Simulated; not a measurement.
GeO2: point defects

Base system: a 12-atom supercell of GeO$_{2}$ in the rutile structure (space group P4_2/mnm, No. 136; a = 4.488 Å, c = 2.905 Å) at its relaxed geometry.

One neutral defect a cell, atoms relaxed at fixed cell.

Method: PBE (PAW, no SOC).

```json
[
 {"change": "perfect supercell", "pressure": "0.0 GPa", "largest displacement of a host atom from its site in the perfect cell": "–"},
 {"change": "O interstitial (started 1.70 Å from the nearest host atom)", "pressure": "20.4 GPa", "largest displacement of a host atom from its site in the perfect cell": "0.46 Å"},
 {"change": "Ge vacancy", "pressure": "2.6 GPa", "largest displacement of a host atom from its site in the perfect cell": "0.34 Å"},
 {"change": "Co on a Ge site, symmetric start (arrangement A)", "pressure": "-3.6 GPa", "largest displacement of a host atom from its site in the perfect cell": "0.01 Å"},
 {"change": "Co on a Ge site (arrangement B)", "pressure": "-3.6 GPa", "largest displacement of a host atom from its site in the perfect cell": "0.01 Å"}
]
```

In so small a cell the defect repeats every few ångströms: this is an ordered compound, not a dilute defect. The mesh was chosen for an insulator and is coarse for the gapless case. Defects with a symmetric start kept the site's symmetry and may sit on a saddle; the others started slightly shaken. Seeded moments were not kept for O interstitial (started 1.70 Å from the nearest host atom). No Hubbard U is applied and the magnetic state is the run's own (CoGe3O8 magnetic); other magnetic orders, which need larger cells, were not tried and can change the gap.
